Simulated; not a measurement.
Take Ti in the hcp (Mg type) structure (space group P6_3/mmc, No. 194) as the base.

```
Ti
1.0
    2.93885     0.00000     0.00000
   -1.46943     2.54512     0.00000
    0.00000     0.00000     4.64996
Ti
2
Direct
  0.33333   0.66667   0.75000
  0.66667   0.33333   0.25000
```

Cartesian axes are those of the cell as printed.

All numbers come from an electronic-structure code, PBE, PAW, cutoff 420 eV, without spin-orbit coupling, earlier PAW set.

For the base:

```
Quantity                        Result
-----------------------------  -------
Shortest interatomic distance  2.878 Å
Band gap                          zero
```

Modification: a free-standing slab of 5 layers (5 atoms, 1 a layer) is cut normal to the z axis, with 15 Å of vacuum and the in-plane cell held at bulk.

**Question.** Predict the new change of the spacing d23 from its bulk value of 2.325 Å, excess energy per area of both faces, change of the spacing d12 from its bulk value of 2.325 Å, shortest interatomic distance and band gap.

**Answer.** The change of the spacing d23 from its bulk value of 2.325 Å is +2.2 %; the excess energy per area of both faces (slab less bulk energy over the cell's area: twice a surface energy) amounts to 3.9 J/m² (uncertain by up to 0.1 J/m²); the change of the spacing d12 from its bulk value of 2.325 Å amounts to -7.2 %; the shortest interatomic distance decreases by 0.133 Å (2.878 Å → 2.745 Å); the band gap is still zero.

The excess energy carries the mismatch between the slab's and the bulk's meshes. No phonon test of stability was made. All final runs are without spin polarisation.
